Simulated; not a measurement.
The parent structure is InSe in the beta-GaS type structure (space group P6_3/mmc, No. 194; a = 4.032 Å, c = 16.763 Å; layered, stacked along the Cartesian z axis). Axes: x lies along a and z along c of the hexagonal cell.

Computed with Kohn–Sham DFT with the PBE-D3(BJ) functional, run with PAW and 420 eV plane waves, scalar-relativistic without spin-orbit coupling, earlier PAW set.

Strains are applied to the cell and any free atomic positions relax; under biaxial strain the out-of-plane vector relaxes too.

One change was made to it. Results:

The pressure (mean of the normal stresses, compression positive) goes from zero to 7.18 GPa; the width of the top valence band goes up by 0.18 eV, from 1.71 eV to 1.89 eV; the band gap rises by 0.50 eV, from 0.37 eV to 0.87 eV.

Question: Name the change that was made.
A) biaxial strain +0.54 %, plane normal [001], relaxed out of plane
B) isotropic strain −5.24 %
C) biaxial strain −0.45 %, plane normal [001], relaxed out of plane

Answer: B, isotropic strain −5.24 %. For comparison, the band gap in the other runs: biaxial strain +0.54 %, plane normal [001], relaxed out of plane gives 0.27 eV; biaxial strain −0.45 %, plane normal [001], relaxed out of plane gives 0.45 eV.

No phonon test of stability was made. A zero or small gap of InSe under biaxial strain +0.54 %, plane normal [001], relaxed out of plane can be the functional's error rather than a property of the material.
